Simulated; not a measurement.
## Energy change on adding 2 O to slab B from O2 (gas): levels of theory

We look at the energy change on adding 2 O to slab B from O2 (gas). Reaction: cell B + O2 (gas) → cell A. The sign is products less reactants.

A: a slab of Al (fcc, Fm-3m) cut along (111), 47 atoms, hexagonal cell of 8.57 Å (63.6 Å²), symmetry Cm, 10.3 Å thick under 16 Å of vacuum, in-plane vectors held at the crystal's; planes from bottom to top: Al9 × 5 | O2; added, foreign or displaced atoms, above the top plane: two times O bound to 3 Al at 1.85–1.87 Å; against B it holds 2 O more, on a cell with nine atoms a plane. Spin state of A with PBE: run without spin.

B: a slab of Al (fcc, Fm-3m) cut along (111), 45 atoms, hexagonal cell of 8.57 Å (63.6 Å²), symmetry P-3m1, 9.5 Å thick under 16 Å of vacuum, in-plane vectors held at the crystal's; planes from bottom to top: Al9 × 5; all atoms within 0.5 Å of the crystal's sites, so no reconstruction; spin state with PBE: run without spin.

The program with PAW potentials; structures come from PBE relaxations, nuclei static, no net charge. The program runs with its default PAW set. Other levels take these structures. The lattices are those relaxed with PBE, so at other levels the solids can be strained, which adds to the spread. Larger cells are relaxed from a start prepared with the learned potential CHGNet, on a coarser mesh till forces fall under 0.03 eV/Å, which some starts already meet. A dispersion term (D3(BJ), or D4 for r2SCAN) was computed beside these levels and is taken off wherever the name lacks it. Cell A has symmetry Cm and got no random move, so less symmetric positions, which may lie lower, weren't tried.

```csv
Method,value (eV)
PBE,-8.47
PBE+D3(BJ),-8.70
LDA,-9.63
PBEsol,(withheld)
RPBE,-7.94
r2SCAN+D4,-9.32
```

Question: What belongs in the gaps?

Answer: 
- PBEsol, value (eV): -8.78

The levels span 1.69 eV, from LDA (-9.63) to RPBE (-7.94).

Rough cost of one single point on cell A, against PBEsol's on the same shared machine and with each level's own mesh and cutoff: r2SCAN about 2 times.
